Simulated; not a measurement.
System: CsCl-type CuZn. Method: r²SCAN (plane waves, PAW).

Numerical settings: plane-wave cutoff 600 eV, 22×22×22 k mesh, Fermi–Dirac smearing of a width set by the program, no spin polarisation, scalar-relativistic PAW data made under PBE.

Computed at the level's own relaxed cell.

Hill averages of the elastic tensor: K = 134.1 GPa, G = 41.6 GPa. The crystal is strongly anisotropic: G lies between 21.6 GPa (Reuss) and 61.7 GPa (Voigt), so values built on the Hill average are rough. Volume 12.442 Å³/atom, mean atomic mass 64.478 u.

**Question.** Work out the density, the sound velocities of a polycrystal and the elastic Debye temperature, and Pugh's ratio at this level.

**Answer.** ρ = 1.66054 × 64.478/12.442 = 8.605 g/cm³. v_l = √[(K + 4G/3)/ρ] = 4.694 km/s and v_t = √(G/ρ) = 2.199 km/s. The mean follows from 3/v_m³ = 1/v_l³ + 2/v_t³: v_m = 2.476 km/s. Θ_D = (ħ/k_B) v_m (6π²/V)^(1/3) = 76.38 K Å s/km × 2.476 × 1.6821 Å⁻¹ = 318 K, counting all atoms of the cell. This is an estimate for an isotropic medium with the Hill moduli; an average over the single crystal's own sound velocities would weigh its soft shear waves more and come out lower. K/G = 3.22, to be set beside Pugh's rough bound of 1.75 between brittle and ductile metals.
